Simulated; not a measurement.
# A self-consistent single point of a (001) slab of NiO (cut from a parent of space group no. 225; 8 atoms in the cell) with the unnamed code

Computed with LDA (PW92)+U, harder PAW files (source: dft) made with PBE (plane waves; the unnamed code).

Input as run:

Unnamed-code input:
```yaml
# NiO
crystal:
  lattice:
    - [2.977654, 0.000000, 0.000000]
    - [-2.977654, 2.977654, 0.000000]
    - [0.000000, 0.000000, 22.279500]
  atoms:
    - { symbol: Ni, position: [0.000000, 0.000000, 0.453022], spin: 2.0 }
    - { symbol: Ni, position: [0.000000, 0.500000, 0.359074], spin: 2.0 }
    - { symbol: Ni, position: [0.000000, 0.000000, 0.640926], spin: 2.0 }
    - { symbol: Ni, position: [0.000000, 0.500000, 0.546974], spin: 2.0 }
    - { symbol: O, position: [0.000000, 0.500000, 0.453022] }
    - { symbol: O, position: [0.000000, 0.000000, 0.359074] }
    - { symbol: O, position: [0.000000, 0.500000, 0.640926] }
    - { symbol: O, position: [0.000000, 0.000000, 0.546974] }
basis:
  ecutwfc: 68.4 Ry
kpoints:
  mp_grid:
    grid: [10, 10, 1]
hamiltonian:
  xc: lda
  pseudopotentials:
    kind: paw
    source: dft
  hubbard:
    sites:
      - { species: Ni, l: d, u_eff: 6.2 }
magnetization:
  spin_polarized: true
scf:
  occupations:
    method: methfessel_paxton
    width: 0.01 Ry
output:
  forces: true
  eigenvalues: true
  stress: true
```

Output (repeated stretches shortened):

```
WARN the atoms were moved onto the symmetric positions of the space group found under crystal.symmetry.tolerance 1.0e-5 (fractional …
WARN dft: RAYON_NUM_THREADS=1 ignored (pool sized by the plan → 1); use --threads N
Ni: projections on atomic orbitals take those of the free atom [Ne] 3s2 3p6 3d8 4s2, of charge +0.00 (hamiltonian.pseudopotentials.projection_atoms) …
O: projections on atomic orbitals take those of the free atom [He] 2s2 2p4, of charge +0.00 (hamiltonian.pseudopotentials.projection_atoms) …
Pseudopotentials: kind: paw
Pseudopotential: Ni, paw, valence charge 18
Pseudopotential: O, paw, valence charge 6
Crystal: 8 atoms, lattice volume = 197.539 Å³
Basis set: ecut = 930.6294096127897 eV, 12863 PW (Γ)
Bands: 63, of which v1, the nominal top of the filled ones, is band 48 counted from 1 (47 counted from 0)
Symmetry: 16 space group operations
Space group: P4/nmm (ITA 129), of the structure as read, at distance tolerance 5.8e-5 Å
Magnetic group: BNS 129.411 (UNI 1071), of the structure as read, at distance tolerance 5.8e-5 Å
k-points: 21 of 100
PAW frozen core: Ni, regenerated for the run's functional, and the local potential with it
PAW frozen core: O, regenerated for the run's functional, and the local potential with it
Initial density: superposition of atomic densities (neutral atoms: chi_scale 0, normalization atom)
Starting moments: Σ|m| = 8 μB on 4 of 8 sites
Initial wavefunctions: pseudopotential atomic-orbital guess
Eigensolver: davidson
Functional: x = slater, c = lda
SCF iter   1: F=—  HF=-25293.885855 eV  |F-HF|=—  |Δ(HF+E_count)|=         —  Δρ=4.98e-2 (↑4.98e-2 ↓4.84e-2)  dr2=1.25e1  dr2_m=1.66e0  M=8.000 μB ∫|m|=8.011 μB  β_m=0.30  ethr=3.10e-3  ⟨swp⟩=9.2  Hψ=12402  notcnv=0  defer=23
all-band conjugate gradients solve this SCF's bands
preconditioner: auto → none
SCF iter   2: F=—  HF=-25295.546210 eV  |F-HF|=—  |Δ(HF+E_count)|=    1.66e0  Δρ=5.09e-2 (↑2.72e-2 ↓5.09e-2)  dr2=4.16e0  dr2_m=1.47e0  M=7.831 μB ∫|m|=7.845 μB  β_m=0.30  ethr=3.10e-3  ⟨swp⟩=2.4  Hψ=4654  notcnv=0  defer=295
SCF iter   3: F=—  HF=-25297.860031 eV  |F-HF|=—  |Δ(HF+E_count)|=    2.31e0  Δρ=3.99e-2 (↑1.55e-2 ↓3.99e-2)  dr2=3.17e0  dr2_m=7.81e-1  M=7.733 μB ∫|m|=7.752 μB  β_m=0.30  ethr=3.10e-3  ⟨swp⟩=3.0  Hψ=4340  notcnv=0  defer=345
   [... lines left out ...]
iter 29 met the thresholds in force, and the SCF goes on: an eigenvalue changes by 4.13 meV, over its tolerance of 1.00 meV (output.eigenvalues, Limitations)
SCF iter  29: F=-25301.415924 eV  HF=-25301.415924 eV  |F-HF|=6.92e-9  |Δ(HF+E_count)|=   1.75e-9  S|Δr|=    0.00e0  Δρ=1.30e-6 (↑8.63e-7 ↓1.30e-6)  dr2=6.82e-9  dr2_m=1.85e-10  M=8.000 μB ∫|m|=8.025 μB  β_m=1.00  ethr=3.67e-12 (applied; sched [...]
iter 30 met the thresholds in force, and the SCF goes on: an eigenvalue changes by 1.06 meV, over its tolerance of 1.00 meV (output.eigenvalues, Limitations)
SCF iter  30: F=-25301.415924 eV  HF=-25301.415924 eV  |F-HF|=1.20e-10  |Δ(HF+E_count)|=   1.71e-9  S|Δr|=    0.00e0  Δρ=1.79e-7 (↑1.79e-7 ↓9.80e-8)  dr2=1.74e-10  dr2_m=1.75e-11  M=8.000 μB ∫|m|=8.025 μB  β_m=1.00  ethr=3.52e-12 (applied; sched [...]
SCF iter  31: F=-25301.415924 eV  HF=-25301.415924 eV  |F-HF|=5.46e-11  |Δ(HF+E_count)|=  1.09e-11  S|Δr|=    0.00e0  Δρ=1.50e-7 (↑4.41e-8 ↓1.50e-7)  dr2=1.15e-10  dr2_m=1.08e-11  M=8.000 μB ∫|m|=8.025 μB  ethr=2.61e-12 (applied; sched 1.00e-12)  [...]
SCF 1 converged in 31 iterations: F = -25301.415924 eV  dr2 = 1.15e-10
  Residual-converged pass: ⟨swp⟩=1.1  Hψ=2819  notcnv=0  max |occ|·‖R‖ = 6.4e-6 eV (tolerance 6.7e-6 eV)  dr2=1.15e-10  dr2_m=1.08e-11  dr2_onsite=9.72e-12  max |Δocc| = 3.5e-23
WARN: an SCF from antiferromagnetic starting moments (-2.00, -2.00, 2.00, 2.00, 0.00, 0.00, 0.00, 0.00 Bohr magnetons, atom by atom) was not made, by what the …
Stability not checked (fill_not_monotonic)
SCF converged after 31 iterations
an eigenvalue changed by more than its tolerance at an iteration that met the thresholds in force, so the SCF went on 4 times, its first undamped step at …
Magnetization: 8.0000 μB (52.0000 up, 44.0000 down)
Absolute magnetization: 8.0261 μB (∫|ρ↑−ρ↓|, with the PAW one-centre terms)
Spin contamination: 0.0084 ħ² per cell (⟨S²⟩ above its minimum at these occupations)
Per-site moments (μB) at R_I (Å): [(1.6806196774175073, 0.8634280978125005), (1.6836903736772397, 0.8634280978125005), (1.6836903736772397, 0.8634280978124994), (1.6806196774175073, 0.8634280978124994), (0.2480633907160712, 0.8634280978125005), [...]
Free energy (F): -25301.415924 eV
Harris-Foulkes:  -25301.415924 eV  (|F-HF|=5.46e-11)
Internal energy: -25301.415924 eV  (E = F + TS)
E sigma→0 (E₀):  -25301.415924 eV
Fermi energy:    2.569323 eV
   [... lines left out ...]
Step filling:    the computed levels leave a gap of 1.3097 eV = 9.6 smearing widths
   [... lines left out ...]
       -6.958044       0.000000       0.000000
        0.000000      -6.958044       0.000000
        0.000000       0.000000      -3.268431
  P = ⅓ Tr σ = -5.7282 GPa (-57.282 kbar)
  The stress holds the Pulay correction. Without it, at fixed plane waves, as pw.x and ABINIT print it: P = -5.7518 GPa
--- Band table (eV; the first three rows and the last of 42) ---
  k-point 0 ↑: bands = ["-102.1430", "-102.1430", "-101.5797", "-101.5784", "-63.0553", "-63.0553", "-62.8530", "-62.8530", "-62.8530", "-62.8530", "-62.3791", "-62.3791", "-62.3736", "-62.3736", "-62.3468", "-62.3338", "-16.7784", "-16.2448", [...]
  k-point 1 ↑: bands = ["-102.1429", "-102.1429", "-101.5796", "-101.5783", "-63.0552", "-63.0552", "-62.8544", "-62.8544", "-62.8529", "-62.8529", "-62.3804", "-62.3788", "-62.3752", "-62.3736", "-62.3463", "-62.3339", "-16.7027", "-16.1800", [...]
  k-point 2 ↑: bands = ["-102.1427", "-102.1427", "-101.5793", "-101.5782", "-63.0550", "-63.0550", "-62.8579", "-62.8579", "-62.8525", "-62.8525", "-62.3839", "-62.3794", "-62.3781", "-62.3736", "-62.3449", "-62.3344", "-16.4909", "-16.0049", [...]
  k-point 20 ↓: bands = ["-100.0917", "-100.0917", "-99.5187", "-99.5187", "-61.0596", "-61.0596", "-60.8774", "-60.8774", "-60.8774", "-60.8774", "-60.3941", "-60.3941", "-60.3855", "-60.3855", "-60.3516", "-60.3516", "-14.8581", "-14.8581", [...]
Occupation matrices written to occupation_matrices
```

The run converged in 31 iterations.

The starting cell comes from a database of computed structures (which also holds hypothetical and non-ambient phases and stackings), without a prior relaxation at this level. The slab is cut from that crystal, and its faces are unrelaxed. Its lattice was rescaled in the plane by a random factor within 2.5 % of one. The magnetic order is the one reached from the typed start; others were not searched systematically. With U or open f shells several self-consistent states can exist. The program warned that, by what it read of turns of the moments, another magnetic order lies lower.

These are the values that this program gave, and no reference: magnets with a U can end in a higher state.

Cost on one core of a shared machine: roughly 4 min.
